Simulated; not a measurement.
Surface energy of the (301) surface of beta tin in its 1x1 cell, outermost plane spacing 0.42 Å in the ideal cut, worked from total energies, which count from the potentials' own zero.

Method: PBEsol, at the PBE geometry (plane waves to 420 eV, PAW).

Model: 14-atom slab, 10.5 Å thick at the start, 7x7x1 mesh, Fermi-Dirac 0.1 eV, dipole correction, single point; on the structure that PBE left under its start's symmetry; no spin, no spin-orbit, no U.

```json
[
 {"quantity": "slab, Sn14", "value": "-83294.8526 eV"},
 {"quantity": "bulk cell, Sn2, on the slab's in-plane mesh", "value": "-11899.5400 eV"},
 {"quantity": "area of one face", "value": "33.691 Å²"}
]
```

Problem. What surface energy follows, as the mean over the slab's two faces?

Solution. the slab holds N = 7 bulk cells, so E(slab) − N·E(bulk) = 1.927 eV. Divided by 2A = 67.38 Å² this is 28.6 meV/Å², and with 1 eV/Å² = 16.02 J/m², γ = 0.46 J/m².
